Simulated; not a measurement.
## V_Cu+Mo_Cu (fcc Cu host)

Calculation: PBE, PAW (plane waves to 420 eV). Details: 32-site cell; 6×6×6 shifted k-points; start: the Cu site; Cu 2.57 Å away; no Hubbard U; not converged in cell size; the relaxation kept the symmetry of the starting site; relaxed from one start, so a lower configuration may exist.

Neighbours after relaxation, in Å: of the emptied site: Mo 2.45, Cu 2.51, Cu 2.51, Cu 2.54, Cu 2.54, Cu 2.54, Cu 2.54, Cu 2.54 (the shell may go on); of the Mo atom: Cu 2.56, Cu 2.56, Cu 2.56, Cu 2.56, Cu 2.59, Cu 2.59, Cu 2.63, Cu 2.63 (the shell may go on).

Formation energies E_f are those of the neutral cell. Chemical conditions: host crystal and elements as references (Δμ(Cu) = 0.00 eV, Δμ(Mo) = 0.00 eV; Mo taken from its element, since no compound that bounds it was computed at this level; only phases computed here count, gases as isolated molecules at 0 K). Reference phases: Cu: fcc Cu, Mo: bcc Mo.

The name describes the start; the neighbours show where the atoms ended.

```
charge         moment (μB)  point group  largest move off a lattice site (Å)  E_f, host crystal and elements as references (eV)
------  ------------------  -----------  -----------------------------------  -------------------------------------------------
0       not spin-polarised          C2v                                 0.12                                               2.94
```

Point groups are those of the whole cell at tolerances of 0.03 and 0.1 Å ("near" where only the looser one holds); none is given for unsettled states.

All states together cost about 90 core-minutes (a rough figure).
